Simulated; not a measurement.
Checking a run of the unnamed code on Zr3N4 (I-43d, 14 atoms in the cell). The aim is a self-consistent single point with DFT, PBE, plane waves, PAW files.

Cell that was meant: a = 5.8675 Å, b = 5.8675 Å, c = 5.8675 Å, α = 109.47°, β = 109.47°, γ = 109.47°.

Part of the input:

Unnamed-code input:
```yaml
    - { symbol: N, position_ang: [0.441470, 0.441470, 0.441470] }
    - { symbol: N, position_ang: [4.639907, -1.252322, 1.252322] }
    - { symbol: N, position_ang: [-0.441470, 2.946115, 0.441470] }
basis:
  ecutwfc: 15.4 Ry
kpoints:
  mp_grid: { grid: [6, 6, 6] }
hamiltonian:
```

Log, with long lists cut:

```
   [... lines left out ...]
Symmetry: 24 space group operations
Space group: I-43d (ITA 220), of the structure as read, at distance tolerance 5.4e-5 Å
k-points: 16 of 216 (time reversal used)
Initial density: superposition of atomic densities (chi_scale 0.1, normalization cell, long waves kept (reshape's long-wave potential 0.00 eV rms))
Initial wavefunctions: pseudopotential atomic-orbital guess
Eigensolver: davidson
Functional: x = pbe(κ = 0.804, μ = 0.2195149727645171), c = pbe(β = 0.06672455060314922)
SCF iter   1: F=—  HF=-28176.071481 eV  |F-HF|=—  |Δ(HF+E_count)|=         —  Δρ=7.05e-2  dr2=4.88e0  ethr=3.10e-3  ⟨swp⟩=3.1  Hψ=3355  notcnv=0  defer=138
all-band conjugate gradients solve this SCF's bands
preconditioner: auto → Resta (q_TF=auto, 2.583 Å⁻¹)
SCF iter   2: F=—  HF=-28175.324162 eV  |F-HF|=—  |Δ(HF+E_count)|=   7.47e-1  Δρ=4.03e-2  dr2=9.52e-1  ethr=3.10e-3  ⟨swp⟩=2.1  Hψ=1665  notcnv=0  defer=170
   [... lines left out ...]
SCF iter   6: F=—  HF=-28175.189290 eV  |F-HF|=—  |Δ(HF+E_count)|=   1.53e-5  Δρ=8.65e-5  dr2=1.37e-5  ethr=1.98e-7  ⟨swp⟩=2.0  Hψ=1496  notcnv=0  defer=138
SCF iter   7: F=—  HF=-28175.189070 eV  |F-HF|=—  |Δ(HF+E_count)|=   2.20e-4  Δρ=1.11e-5  dr2=2.36e-7  ethr=1.22e-8  ⟨swp⟩=2.0  Hψ=1512  notcnv=0  defer=136
SCF iter   8: F=-28175.189070 eV  HF=-28175.189070 eV  |F-HF|=3.53e-10  |Δ(HF+E_count)|=   6.33e-9  Δρ=1.02e-6  dr2=1.16e-9  ethr=8.93e-11  ⟨swp⟩=10.3  Hψ=4516  notcnv=0
SCF 1 converged in 8 iterations: F = -28175.189070 eV  dr2 = 1.16e-9
Free energy (F): -28175.189070 eV
Internal energy: -28175.189070 eV  (E = F + TS)
E sigma→0 (E₀):  -28175.189070 eV
Fermi energy:    16.056195 eV
--- Forces (eV/Å), atoms counted from 1 ---
  atom   1  Zr    -0.00000000     0.00000000    -0.00000000
  atom   2  Zr     0.00000000     0.00000000     0.00000000
  atom   3  Zr     0.00000000    -0.00000000     0.00000000
  atom   4  Zr    -0.00000000    -0.00000000     0.00000000
  atom   5  Zr    -0.00000000     0.00000000    -0.00000000
  atom   6  Zr     0.00000000     0.00000000    -0.00000000
  atom   7  N     -0.35043149    -0.35043149    -0.35043149
  atom   8  N     -0.35043149     0.35043149     0.35043149
   [... lines left out ...]
  atom  14  N      0.35043149     0.35043149    -0.35043149
--- Stress (GPa, compression-positive) ---
       -2.098186       0.000000       0.000000
        0.000000      -2.098186       0.000000
        0.000000       0.000000      -2.098186
  P = ⅓ Tr σ = -2.0982 GPa (-20.982 kbar)
  The stress holds the Pulay correction. Without it, at fixed plane waves, as pw.x and ABINIT print it: P = -78.1488 GPa
```

Problem. Can these results be used? Check the input.

Solution. The run is not sound. The fault is a basis or grid far too coarse for these potentials. Far below the cutoff that the potentials were made for, the basis cannot represent the orbitals near the nuclei, and energies, forces and above all the stress go wrong. To fix it, restore the cutoff that the potentials need and check convergence. The run converged in 8 iterations without an error; against the sound input the free energy goes up by 1.49 eV/atom, the pressure goes from 1.93 to -2.10 GPa, the largest force goes from 0.103 to 0.607 eV/Å and the gap on the mesh goes from 0.681 to 0.670 eV. At a fixed set of plane waves, without the program's Pulay estimate, the pressure is -78.15 GPa against 1.67 GPa.

An input that runs soundly differs in these lines (not the only fix; some lines may just follow from the change or write a value another way):
```diff
-basis:
-  ecutwfc: 15.4 Ry
```

With that input, the run converged in 8 iterations: free energy E − TS (on the zero of these files) -28196.0234 eV; top of the valence band (on the code's own zero) 15.95 eV; gap on the k-point mesh 0.68 eV; pressure 1.93 GPa; largest force (vector length) 0.103 eV/Å (DFT, PBE, plane waves, PAW files).

On the sound input: the starting cell comes from a database of computed structures (which also holds hypothetical and non-ambient phases and stackings), without a prior relaxation at this level. The unnamed code's pressure includes its estimate of the finite-basis (Pulay) stress.
